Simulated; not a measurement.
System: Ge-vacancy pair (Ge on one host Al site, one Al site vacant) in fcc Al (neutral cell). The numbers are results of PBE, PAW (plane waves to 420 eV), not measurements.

32-site cell at the relaxed PBE lattice, a 4×4×4 k-point mesh shifted by half a step, smearing 0.10 eV, spin-restricted, no finite-size correction. Static, classical nuclei. Forms of the defect that were not tried may lie lower. The order of the sites in energy changes with the mesh.

Barriers: single points on a 6×6×6 k-point mesh shifted by half a step at the bands' geometries.

The step: one Al atom jumps into the vacancy from a nearby Al site (Ge-vacancy distance between ideal sites 2.86 → 5.72 Å); the atom moves 2.75 Å along (0.00, -0.48, -0.48) of the unit cell; the moving atom starts with neighbours 4 Al at 2.82, 2 Al at 2.84, 4 Al at 2.88, Al at 2.89 Å and ends with 4 Al at 2.81, 2 Al at 2.86, 4 Al at 2.90; Ge at 2.93 Å.

What migration barrier of this step does PBE, PAW give?

0.62 eV forward and 0.48 eV backward. At the saddle the moving atom has neighbours 4 Al at 2.62, 2 Al at 3.09, 2 Al at 3.13 Å. The program found a first-order saddle point.
